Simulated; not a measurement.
The (10-10) surface of W2C in its 1x1 cell (cut with top plane C + 2 W, bottom plane C + 2 W), outermost plane spacing 1.52 Å in the ideal cut

Calculation: PBE (plane waves to 420 eV, PAW).

Set-up: 24 atoms, C8W16, 10.6 Å thick at the start; mesh 8x7x1; 0.1 eV smearing; dipole correction on; all atoms relaxed; held to the start's symmetry, so lower structures may exist; no spin, no spin-orbit, no U.

```json
{
 "surface energy (mean of both faces)": "3.12 J/m²",
 "surface_energy_before_relaxation": "3.77 J/m²",
 "work_function_of_the_top_face": "4.32 eV",
 "energy_released_by_relaxation": "2.04 eV",
 "cost": "around 40 core-minutes (rough)"
}
```
